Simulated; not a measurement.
A set of cells, compared by their size of the site moment on V.

Cell A: a supercell of 72 sites of AlN (wurtzite, P6₃mc) with V on an Al site (4 N at 1.97–2.02 Å), k-point mesh 3×3×2.
```
CELL_PARAMETERS angstrom
      9.38928     0.00000     0.00000
     -4.69464     8.13136     0.00000
      0.00000     0.00000    10.03480
ATOMIC_POSITIONS crystal
  Al 0.22221 0.11109 0.24963
  Al 0.10933 0.22047 0.50032
  N  0.22227 0.11120 0.44063
  N  0.11078 0.22139 0.18975
  Al 0.22219 0.11104 0.74978
  Al 0.11087 0.22177 0.99941
  N  0.22211 0.11088 0.94028
  N  0.11090 0.22204 0.69083
  Al 0.22000 0.44333 0.24811
  Al 0.10933 0.55553 0.50032
  N  0.21259 0.43963 0.43805
  N  0.11078 0.55606 0.18975
  Al 0.22211 0.44439 0.75020
  Al 0.11087 0.55577 0.99941
  N  0.22192 0.44430 0.94144
  N  0.11090 0.55553 0.69083
  Al 0.22221 0.77779 0.24963
  Al 0.11111 0.88889 0.49967
  N  0.22227 0.77773 0.44063
  N  0.11111 0.88889 0.19064
  Al 0.22219 0.77781 0.74978
  Al 0.11111 0.88889 0.99983
  N  0.22211 0.77789 0.94028
  N  0.11111 0.88889 0.69030
  Al 0.55540 0.11104 0.24967
  Al 0.44447 0.22047 0.50032
  N  0.55562 0.11114 0.44024
  N  0.44394 0.22139 0.18975
  Al 0.55582 0.11125 0.74989
  Al 0.44423 0.22177 0.99941
  N  0.55579 0.11123 0.94034
  N  0.44447 0.22204 0.69083
  Al 0.55667 0.44333 0.24811
  V  0.44444 0.55556 0.49360
  N  0.56037 0.43963 0.43805
  N  0.44444 0.55556 0.19284
  Al 0.55561 0.44439 0.75020
  Al 0.44444 0.55556 0.99995
  N  0.55570 0.44430 0.94144
  N  0.44444 0.55556 0.69487
  Al 0.55667 0.78000 0.24811
  Al 0.44447 0.89067 0.50032
  N  0.56037 0.78741 0.43805
  N  0.44394 0.88922 0.18975
  Al 0.55561 0.77789 0.75020
  Al 0.44423 0.88913 0.99941
  N  0.55570 0.77808 0.94144
  N  0.44447 0.88910 0.69083
  Al 0.88896 0.11104 0.24967
  Al 0.77778 0.22222 0.49940
  N  0.88886 0.11114 0.44024
  N  0.77778 0.22222 0.19062
  Al 0.88875 0.11125 0.74989
  Al 0.77778 0.22222 0.99985
  N  0.88877 0.11123 0.94034
  N  0.77778 0.22222 0.69024
  Al 0.88896 0.44460 0.24967
  Al 0.77953 0.55553 0.50032
  N  0.88886 0.44438 0.44024
  N  0.77861 0.55606 0.18975
  Al 0.88875 0.44418 0.74989
  Al 0.77823 0.55577 0.99941
  N  0.88877 0.44421 0.94034
  N  0.77796 0.55553 0.69083
  Al 0.88891 0.77779 0.24963
  Al 0.77953 0.89067 0.50032
  N  0.88880 0.77773 0.44063
  N  0.77861 0.88922 0.18975
  Al 0.88896 0.77781 0.74978
  Al 0.77823 0.88913 0.99941
  N  0.88912 0.77789 0.94028
  N  0.77796 0.88910 0.69083
```

Cell B: a supercell of 72 sites of AlN (wurtzite, P6₃mc) with one empty N site amid 4 Al; V off the lattice sites (4 N at 2.24–2.42 Å and 5 Al at 2.27–2.56 Å); the closest two of these centres are 1.4 Å apart, k-point mesh 3×3×2.
```
CELL_PARAMETERS angstrom
      9.38928     0.00000     0.00000
     -4.69464     8.13136     0.00000
      0.00000     0.00000    10.03480
ATOMIC_POSITIONS crystal
  Al 0.22355 0.11463 0.25509
  Al 0.10865 0.22329 0.49999
  N  0.21078 0.10413 0.44468
  N  0.11183 0.22466 0.19217
  Al 0.21570 0.10823 0.75842
  Al 0.10997 0.22400 0.00155
  N  0.21911 0.11054 0.94692
  N  0.10954 0.22058 0.69074
  Al 0.21762 0.44675 0.25116
  Al 0.11182 0.55597 0.49871
  N  0.22320 0.44492 0.44011
  N  0.10788 0.55801 0.19053
  Al 0.22334 0.44437 0.74269
  Al 0.11103 0.55635 0.99999
  N  0.21581 0.44256 0.93350
  N  0.11090 0.55602 0.68919
  Al 0.22022 0.77969 0.25151
  Al 0.11108 0.88884 0.50425
  N  0.22144 0.77847 0.44159
  N  0.10933 0.89058 0.19494
  Al 0.22228 0.77762 0.75073
  Al 0.11048 0.88944 0.00580
  N  0.22131 0.77861 0.94180
  N  0.11094 0.88896 0.69507
  Al 0.55688 0.11103 0.24566
  Al 0.41958 0.20979 0.52260
  N  0.55241 0.11639 0.44134
  N  0.44633 0.22764 0.19125
  Al 0.55494 0.10775 0.75428
  Al 0.44276 0.22039 0.99849
  N  0.55619 0.11122 0.94375
  N  0.43808 0.21527 0.70880
  Al 0.53552 0.46442 0.20499
  Al 0.46498 0.53491 0.48105
  V  0.62735 0.37255 0.37541
  N  0.42672 0.57319 0.17050
  Al 0.55588 0.44404 0.75039
  Al 0.43682 0.56309 0.98410
  N  0.55280 0.44711 0.94807
  N  0.44702 0.55289 0.68759
  Al 0.55316 0.78228 0.25116
  Al 0.44394 0.88809 0.49871
  N  0.55500 0.77672 0.44012
  N  0.44190 0.89203 0.19052
  Al 0.55554 0.77657 0.74269
  Al 0.44356 0.88888 0.99999
  N  0.55735 0.78410 0.93350
  N  0.44389 0.88901 0.68919
  Al 0.88913 0.11079 0.25148
  Al 0.77634 0.22357 0.50440
  N  0.88590 0.11402 0.44178
  N  0.78003 0.21988 0.18830
  Al 0.88847 0.11144 0.75071
  Al 0.77872 0.22120 0.99981
  N  0.88913 0.11079 0.94076
  N  0.77679 0.22311 0.69391
  Al 0.88888 0.44304 0.24567
  Al 0.79010 0.58034 0.52260
  N  0.88350 0.44750 0.44135
  N  0.77228 0.55359 0.19124
  Al 0.89216 0.44497 0.75427
  Al 0.77953 0.55715 0.99848
  N  0.88869 0.44372 0.94374
  N  0.78463 0.56183 0.70879
  Al 0.88528 0.77636 0.25508
  Al 0.77664 0.89127 0.50000
  N  0.89579 0.78915 0.44468
  N  0.77525 0.88808 0.19217
  Al 0.89167 0.78420 0.75841
  Al 0.77592 0.88995 0.00155
  N  0.88938 0.78080 0.94692
  N  0.77933 0.89037 0.69074
```

Cell C: a supercell of 72 sites of AlN (wurtzite, P6₃mc) with V off the lattice sites (6 N at 2.14–2.34 Å and 6 Al at 2.24–2.44 Å); an odd number of electrons, k-point mesh 3×3×2.
```yaml
crystal:
  lattice:
    - [9.38928, 0.00000, 0.00000]
    - [-4.69464, 8.13136, 0.00000]
    - [0.00000, 0.00000, 10.03480]
  atoms:
    - { symbol: Al, position: [0.22220, 0.11107, 0.24821] }
    - { symbol: Al, position: [0.11096, 0.22215, 0.49979] }
    - { symbol: N, position: [0.22219, 0.11104, 0.44030] }
    - { symbol: N, position: [0.11077, 0.22205, 0.19048] }
    - { symbol: Al, position: [0.21041, 0.08748, 0.74038] }
    - { symbol: Al, position: [0.10758, 0.22046, 0.00045] }
    - { symbol: N, position: [0.21617, 0.09901, 0.93808] }
    - { symbol: N, position: [0.11155, 0.22244, 0.69198] }
    - { symbol: Al, position: [0.22220, 0.44446, 0.24821] }
    - { symbol: Al, position: [0.10979, 0.55687, 0.49288] }
    - { symbol: N, position: [0.22219, 0.44448, 0.44030] }
    - { symbol: N, position: [0.11077, 0.55589, 0.19074] }
    - { symbol: Al, position: [0.21041, 0.45626, 0.74038] }
    - { symbol: Al, position: [0.11010, 0.55657, 0.00017] }
    - { symbol: N, position: [0.21617, 0.45049, 0.93808] }
    - { symbol: N, position: [0.10537, 0.56130, 0.68214] }
    - { symbol: Al, position: [0.22315, 0.77824, 0.24745] }
    - { symbol: Al, position: [0.10979, 0.88625, 0.49288] }
    - { symbol: N, position: [0.22378, 0.77856, 0.43678] }
    - { symbol: N, position: [0.11077, 0.88822, 0.19074] }
    - { symbol: Al, position: [0.22252, 0.77793, 0.74914] }
    - { symbol: Al, position: [0.11010, 0.88686, 0.00017] }
    - { symbol: N, position: [0.22137, 0.77735, 0.93924] }
    - { symbol: N, position: [0.10537, 0.87741, 0.68214] }
    - { symbol: Al, position: [0.55573, 0.11093, 0.24925] }
    - { symbol: Al, position: [0.44452, 0.22215, 0.49979] }
    - { symbol: N, position: [0.55552, 0.11114, 0.44033] }
    - { symbol: N, position: [0.44461, 0.22205, 0.19048] }
    - { symbol: Al, position: [0.55563, 0.11103, 0.75047] }
    - { symbol: Al, position: [0.44621, 0.22046, 0.00045] }
    - { symbol: N, position: [0.55654, 0.11012, 0.94021] }
    - { symbol: N, position: [0.44423, 0.22244, 0.69198] }
    - { symbol: Al, position: [0.55559, 0.44446, 0.24821] }
    - { symbol: Al, position: [0.44452, 0.55570, 0.49979] }
    - { symbol: N, position: [0.55563, 0.44448, 0.44030] }
    - { symbol: N, position: [0.44461, 0.55589, 0.19048] }
    - { symbol: Al, position: [0.57918, 0.45626, 0.74038] }
    - { symbol: Al, position: [0.44621, 0.55908, 0.00045] }
    - { symbol: N, position: [0.56766, 0.45049, 0.93808] }
    - { symbol: N, position: [0.44423, 0.55512, 0.69198] }
    - { symbol: Al, position: [0.55573, 0.77814, 0.24925] }
    - { symbol: Al, position: [0.44446, 0.88890, 0.49905] }
    - { symbol: N, position: [0.55552, 0.77771, 0.44033] }
    - { symbol: N, position: [0.44491, 0.88912, 0.18960] }
    - { symbol: Al, position: [0.55563, 0.77793, 0.75047] }
    - { symbol: Al, position: [0.44379, 0.88856, 0.99888] }
    - { symbol: N, position: [0.55654, 0.77976, 0.94021] }
    - { symbol: N, position: [0.44417, 0.88875, 0.68981] }
    - { symbol: Al, position: [0.88853, 0.11093, 0.24925] }
    - { symbol: Al, position: [0.77777, 0.22220, 0.49905] }
    - { symbol: N, position: [0.88896, 0.11114, 0.44033] }
    - { symbol: N, position: [0.77754, 0.22175, 0.18960] }
    - { symbol: Al, position: [0.88873, 0.11103, 0.75047] }
    - { symbol: Al, position: [0.77810, 0.22287, 0.99888] }
    - { symbol: N, position: [0.88691, 0.11012, 0.94021] }
    - { symbol: N, position: [0.77792, 0.22250, 0.68981] }
    - { symbol: Al, position: [0.88843, 0.44352, 0.24745] }
    - { symbol: Al, position: [0.78041, 0.55687, 0.49288] }
    - { symbol: N, position: [0.88811, 0.44288, 0.43678] }
    - { symbol: N, position: [0.77845, 0.55589, 0.19074] }
    - { symbol: Al, position: [0.88874, 0.44414, 0.74914] }
    - { symbol: Al, position: [0.77981, 0.55657, 0.00017] }
    - { symbol: N, position: [0.88931, 0.44530, 0.93924] }
    - { symbol: N, position: [0.78926, 0.56130, 0.68214] }
    - { symbol: Al, position: [0.88843, 0.77824, 0.24745] }
    - { symbol: Al, position: [0.77777, 0.88890, 0.49905] }
    - { symbol: N, position: [0.88811, 0.77856, 0.43678] }
    - { symbol: N, position: [0.77754, 0.88912, 0.18960] }
    - { symbol: Al, position: [0.88874, 0.77793, 0.74914] }
    - { symbol: Al, position: [0.77810, 0.88856, 0.99888] }
    - { symbol: N, position: [0.88931, 0.77735, 0.93924] }
    - { symbol: N, position: [0.77792, 0.88875, 0.68981] }
    - { symbol: V, position: [0.33333, 0.33333, 0.83999] }
```

Computed with an electronic-structure code (plane waves, PAW), its PAW set soft_1, cutoff 420 eV, 500 eV for r2SCAN. The structures are at rest with PBE, within the held lattices; other levels are single points on them. HSE06 runs on coarser k-point meshes. Neutral cells; Fermi-Dirac smearing of at most 0.05 eV in the solids, energies taken to zero width. The lattices are those relaxed with PBE, so at other levels the solids can be strained, which adds to the spread. Larger cells are relaxed from a start prepared with the learned potential CHGNet, on a coarser mesh till forces fall under 0.03 eV/Å, which some starts already meet. No structure search was made; lower ones may exist. The d electrons get no Hubbard U. Spin states are those reached from the starting moments, not proven ground states. Values are for these cell sizes. A dispersion term ran beside these levels; it doesn't touch the electrons. Spin density integrated in a sphere around each atom; mean over the atoms, with the range where they differ.

**Question.** Predict the size of the site moment on V (μB) of each cell with HSE06.

**Answer.** 
```json
[
 {"cell": "A", "HSE06": "1.49"},
 {"cell": "B", "HSE06": "1.62"},
 {"cell": "C", "HSE06": "0.51"}
]
```

With HSE06 the value is lowest for C and highest for B.

**Question.** How do the other levels compare?

**Answer.** 
```json
[
 {"cell": "A", "PBE": "1.41", "r2SCAN": "1.46"},
 {"cell": "B", "PBE": "1.33", "r2SCAN": "1.47"},
 {"cell": "C", "PBE": "0.48", "r2SCAN": "0.51"}
]
```

With PBE the value is lowest for C and highest for A. With r2SCAN the value is lowest for C and highest for B.

The program is an electronic-structure code.
